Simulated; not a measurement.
Cell and atoms of liquid or glassy (it is in mid-quench) Si$_{30}$C$_{18}$N$_{16}$: The frame is taken from the quench, at a set temperature of 1485 K (mean kinetic temperature of the ramp that ends there 1560 K), run with the CHGNet potential and a short-range wall. N atoms were pushed apart under 1.9 Å during the dynamics, to hinder bonds among them. The volume is set by the preparation, not predicted. It is a model cell: composition and starting density were chosen by hand, and all elements were melted together. Levels lie close to the Fermi energy in this frame, and no moments were tried. The stretch lasted under a few ps.

```yaml
crystal:
  lattice:
    - [9.34536, 0.00000, 0.00000]
    - [0.00000, 9.34536, 0.00000]
    - [0.00000, 0.00000, 9.34536]
  atoms:
    - { symbol: Si, position: [0.15501, 0.44483, 0.51401] }
    - { symbol: Si, position: [0.26089, 0.10094, 0.76091] }
    - { symbol: Si, position: [0.16879, 0.60845, 0.21110] }
    - { symbol: Si, position: [0.23941, 0.42757, 0.87909] }
    - { symbol: Si, position: [0.78206, 0.90052, 0.62141] }
    - { symbol: Si, position: [0.29375, 0.23297, 0.55301] }
    - { symbol: Si, position: [0.85871, 0.72316, 0.78297] }
    - { symbol: Si, position: [0.50987, 0.60575, 0.82613] }
    - { symbol: Si, position: [0.93473, 0.04673, 0.85645] }
    - { symbol: Si, position: [0.80577, 0.56279, 0.21568] }
    - { symbol: Si, position: [0.39711, 0.60919, 0.10393] }
    - { symbol: Si, position: [0.55890, 0.59743, 0.39195] }
    - { symbol: Si, position: [0.37401, 0.95229, 0.21066] }
    - { symbol: Si, position: [0.59603, 0.14402, 0.75264] }
    - { symbol: Si, position: [0.67403, 0.88373, 0.38337] }
    - { symbol: Si, position: [0.98406, 0.83844, 0.09161] }
    - { symbol: Si, position: [0.86190, 0.14235, 0.48902] }
    - { symbol: Si, position: [0.45821, 0.37209, 0.63545] }
    - { symbol: Si, position: [0.69590, 0.32728, 0.40654] }
    - { symbol: Si, position: [0.51112, 0.97908, 0.94968] }
    - { symbol: Si, position: [0.88102, 0.56163, 0.50669] }
    - { symbol: Si, position: [0.03392, 0.01785, 0.26731] }
    - { symbol: Si, position: [0.40026, 0.77461, 0.67333] }
    - { symbol: Si, position: [0.29002, 0.71977, 0.40480] }
    - { symbol: Si, position: [0.11501, 0.83836, 0.67167] }
    - { symbol: Si, position: [0.57219, 0.36221, 0.18531] }
    - { symbol: Si, position: [0.23275, 0.20248, 0.09303] }
    - { symbol: Si, position: [0.40793, 0.19011, 0.30431] }
    - { symbol: Si, position: [0.64525, 0.80986, 0.10531] }
    - { symbol: Si, position: [0.20042, 0.91030, 0.96161] }
    - { symbol: C, position: [0.81324, 0.30308, 0.02445] }
    - { symbol: C, position: [0.69284, 0.70676, 0.25910] }
    - { symbol: C, position: [0.71369, 0.53432, 0.62320] }
    - { symbol: C, position: [0.61739, 0.45704, 0.53965] }
    - { symbol: C, position: [0.91675, 0.18028, 0.03192] }
    - { symbol: C, position: [0.81937, 0.45603, 0.04513] }
    - { symbol: C, position: [0.95609, 0.55722, 0.86517] }
    - { symbol: C, position: [0.97769, 0.64152, 0.13968] }
    - { symbol: C, position: [0.05569, 0.49771, 0.78075] }
    - { symbol: C, position: [0.80437, 0.08416, 0.68017] }
    - { symbol: C, position: [0.11679, 0.98195, 0.79163] }
    - { symbol: C, position: [0.21236, 0.95638, 0.32652] }
    - { symbol: C, position: [0.33356, 0.02280, 0.02955] }
    - { symbol: C, position: [0.93680, 0.55243, 0.02265] }
    - { symbol: C, position: [0.44727, 0.99281, 0.75468] }
    - { symbol: C, position: [0.03828, 0.15743, 0.12122] }
    - { symbol: C, position: [0.67138, 0.61435, 0.73909] }
    - { symbol: C, position: [0.66128, 0.23735, 0.01707] }
    - { symbol: N, position: [0.64176, 0.13141, 0.92156] }
    - { symbol: N, position: [0.39237, 0.46876, 0.79054] }
    - { symbol: N, position: [0.21246, 0.56252, 0.39379] }
    - { symbol: N, position: [0.43429, 0.67877, 0.51659] }
    - { symbol: N, position: [0.57206, 0.93853, 0.22248] }
    - { symbol: N, position: [0.83814, 0.45032, 0.36542] }
    - { symbol: N, position: [0.51050, 0.52226, 0.23060] }
    - { symbol: N, position: [0.51913, 0.68869, 0.99820] }
    - { symbol: N, position: [0.82045, 0.96203, 0.44103] }
    - { symbol: N, position: [0.28641, 0.24301, 0.89909] }
    - { symbol: N, position: [0.02991, 0.48789, 0.63212] }
    - { symbol: N, position: [0.25319, 0.49645, 0.08479] }
    - { symbol: N, position: [0.22525, 0.89201, 0.45567] }
    - { symbol: N, position: [0.92231, 0.80101, 0.64556] }
    - { symbol: N, position: [0.30981, 0.73894, 0.20708] }
    - { symbol: N, position: [0.84759, 0.85545, 0.92672] }
```

All values below come from PBE, scalar-relativistic without spin-orbit coupling (plane waves to 420 eV, PAW). Sampling: the zone centre alone; Fermi-Dirac width 0.1 eV; no spin polarisation. One k-point is coarse where levels lie close to the Fermi energy, as here: forces can move by some tenths of an eV/Å on a denser mesh.

Task: What static pressure (without the ions' kinetic part) does the frame have on this sampling and cutoff?

Result: 3.28 GPa

Task: List the forces that the calculation returns.

Result: 
| atom | Fx | Fy | Fz |
|---|---|---|---|
| Si1 | 0.91 | -2.96 | 0.44 |
| Si2 | 3.28 | 1.91 | 0.78 |
| Si3 | -3.02 | -1.85 | -1.63 |
| Si4 | -1.12 | -1.37 | 0.84 |
| Si5 | -3.79 | 2.85 | -2.64 |
| Si6 | -1.47 | 0.30 | -2.74 |
| Si7 | -3.95 | -4.30 | 6.48 |
| Si8 | -1.56 | 2.89 | 1.29 |
| Si9 | -3.14 | 0.08 | 0.27 |
| Si10 | 2.15 | -1.47 | 1.59 |
| Si11 | 2.46 | -0.60 | 1.15 |
| Si12 | 0.96 | 0.92 | 1.04 |
| Si13 | 0.85 | 0.56 | 0.03 |
| Si14 | 0.41 | 0.27 | -5.54 |
| Si15 | -1.54 | -2.07 | -2.05 |
| Si16 | -0.56 | 0.24 | -1.57 |
| Si17 | -0.37 | -0.51 | 0.12 |
| Si18 | 2.38 | -0.11 | 1.94 |
| Si19 | 1.63 | -0.95 | -0.77 |
| Si20 | -0.16 | 0.52 | -0.86 |
| Si21 | 0.44 | 0.23 | 1.56 |
| Si22 | -0.68 | 1.68 | -0.40 |
| Si23 | 0.37 | 1.97 | 1.96 |
| Si24 | 2.24 | 2.99 | 1.99 |
| Si25 | 1.39 | -1.83 | -2.93 |
| Si26 | 0.54 | -4.31 | 0.13 |
| Si27 | 0.85 | -0.63 | -0.93 |
| Si28 | -1.42 | 0.41 | 0.05 |
| Si29 | -1.60 | 0.58 | -2.41 |
| Si30 | -2.05 | -2.45 | 0.08 |
| C31 | -2.34 | -2.00 | -0.83 |
| C32 | 0.30 | 1.14 | 3.16 |
| C33 | 1.59 | 1.59 | 0.43 |
| C34 | -3.16 | -1.78 | -2.15 |
| C35 | 0.64 | 0.28 | -1.97 |
| C36 | 0.96 | -0.84 | 2.36 |
| C37 | 0.69 | 2.64 | 0.79 |
| C38 | 1.18 | 1.27 | 1.23 |
| C39 | 1.29 | -1.49 | 0.15 |
| C40 | -0.08 | 1.43 | 2.26 |
| C41 | -1.43 | 1.75 | 1.62 |
| C42 | -0.35 | 1.76 | 0.25 |
| C43 | 1.27 | -0.90 | 2.90 |
| C44 | -0.53 | -2.45 | -3.33 |
| C45 | -0.03 | -0.20 | -0.67 |
| C46 | 0.26 | 0.47 | 0.10 |
| C47 | 4.50 | 0.32 | -0.09 |
| C48 | 3.53 | 2.80 | 0.46 |
| N49 | -1.93 | -0.07 | 5.12 |
| N50 | 1.39 | 1.12 | -0.46 |
| N51 | -2.22 | -0.49 | -3.13 |
| N52 | -0.16 | 0.55 | -2.69 |
| N53 | -1.69 | 0.45 | 0.85 |
| N54 | 0.72 | 0.27 | -0.52 |
| N55 | -2.89 | 0.04 | -0.34 |
| N56 | -0.45 | -0.99 | -1.36 |
| N57 | 1.35 | 1.44 | -1.44 |
| N58 | -2.74 | 1.21 | 0.68 |
| N59 | -0.76 | 0.95 | 0.15 |
| N60 | -0.14 | -0.25 | -2.94 |
| N61 | -0.72 | -1.94 | 1.01 |
| N62 | 5.95 | -1.51 | -1.69 |
| N63 | -0.06 | -0.18 | 1.89 |
| N64 | 1.67 | 0.65 | 0.92 |
(forces in eV/Å)
